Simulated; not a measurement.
A bare Pt wire along [111], 19 atoms a period, off equilibrium:

```
CELL_PARAMETERS angstrom
     17.50000     0.00000     0.00000
      0.00000    17.00000     0.00000
      0.00000     0.00000     6.87624
ATOMIC_POSITIONS crystal
  Pt 0.31477 0.50000 0.66667
  Pt 0.36108 0.41743 0.00000
  Pt 0.36108 0.58257 0.00000
  Pt 0.40739 0.33487 0.33333
  Pt 0.40739 0.50000 0.33333
  Pt 0.40739 0.66513 0.33333
  Pt 0.45369 0.41743 0.66667
  Pt 0.45369 0.58257 0.66667
  Pt 0.50000 0.33487 0.00000
  Pt 0.50000 0.50000 0.00000
  Pt 0.50000 0.66513 0.00000
  Pt 0.54631 0.41743 0.33333
  Pt 0.54631 0.58257 0.33333
  Pt 0.59261 0.33487 0.66667
  Pt 0.59261 0.50000 0.66667
  Pt 0.59261 0.66513 0.66667
  Pt 0.63892 0.41743 0.00000
  Pt 0.63892 0.58257 0.00000
  Pt 0.68523 0.50000 0.33333
```

These are PBE (plane waves to 420 eV, PAW) values and carry that method's errors. Mesh 1×1×10. No spin polarisation, so a magnetic state wasn't tested. It repeats along c; a and b span vacuum. An idealised model, cut from the bulk lattice. Values not marked SOC lack spin–orbit coupling. Fermi–Dirac width 0.05 eV.

Q: What forces act on the atoms (eV/Å, in the order given)?

A: 
```json
[
 {"atom": "Pt1", "Fx": "2.071", "Fy": "0.000", "Fz": "0.823"},
 {"atom": "Pt2", "Fx": "0.727", "Fy": "0.420", "Fz": "0.000"},
 {"atom": "Pt3", "Fx": "0.727", "Fy": "-0.420", "Fz": "0.000"},
 {"atom": "Pt4", "Fx": "1.035", "Fy": "1.793", "Fz": "-0.824"},
 {"atom": "Pt5", "Fx": "-0.934", "Fy": "0.000", "Fz": "0.355"},
 {"atom": "Pt6", "Fx": "1.035", "Fy": "-1.793", "Fz": "-0.824"},
 {"atom": "Pt7", "Fx": "-0.467", "Fy": "-0.809", "Fz": "-0.355"},
 {"atom": "Pt8", "Fx": "-0.467", "Fy": "0.809", "Fz": "-0.355"},
 {"atom": "Pt9", "Fx": "0.000", "Fy": "0.839", "Fz": "0.000"},
 {"atom": "Pt10", "Fx": "0.000", "Fy": "0.000", "Fz": "0.000"},
 {"atom": "Pt11", "Fx": "0.000", "Fy": "-0.839", "Fz": "0.000"},
 {"atom": "Pt12", "Fx": "0.467", "Fy": "-0.809", "Fz": "0.355"},
 {"atom": "Pt13", "Fx": "0.467", "Fy": "0.809", "Fz": "0.355"},
 {"atom": "Pt14", "Fx": "-1.035", "Fy": "1.793", "Fz": "0.824"},
 {"atom": "Pt15", "Fx": "0.934", "Fy": "0.000", "Fz": "-0.355"},
 {"atom": "Pt16", "Fx": "-1.035", "Fy": "-1.793", "Fz": "0.824"},
 {"atom": "Pt17", "Fx": "-0.727", "Fy": "0.420", "Fz": "0.000"},
 {"atom": "Pt18", "Fx": "-0.727", "Fy": "-0.420", "Fz": "0.000"},
 {"atom": "Pt19", "Fx": "-2.071", "Fy": "0.000", "Fz": "-0.823"}
]
```
